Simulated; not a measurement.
System: L1₀ (CuAu-type) CuAu. Method: PBE (PAW).

Run with plane-wave cutoff 520 eV, 24×24×18 k mesh (along the axes of the cell as run), Fermi–Dirac smearing of a width set by the program, no spin polarisation, scalar-relativistic PAW data made under PBE.

Computed at the level's own relaxed cell.

Hill averages of the elastic tensor: K = 140.4 GPa, G = 28.8 GPa. Volume 15.001 Å³/atom, mean atomic mass 130.256 u.

**Question.** Work out the density, the sound velocities of a polycrystal and the elastic Debye temperature, and Pugh's ratio at this level.

**Answer.** ρ = 1.66054 × 130.256/15.001 = 14.419 g/cm³. v_l = √[(K + 4G/3)/ρ] = 3.521 km/s and v_t = √(G/ρ) = 1.413 km/s. The mean follows from 3/v_m³ = 1/v_l³ + 2/v_t³: v_m = 1.600 km/s. Θ_D = (ħ/k_B) v_m (6π²/V)^(1/3) = 76.38 K Å s/km × 1.600 × 1.5804 Å⁻¹ = 193 K, counting all atoms of the cell. K/G = 4.88, to be set beside Pugh's rough bound of 1.75 between brittle and ductile metals.
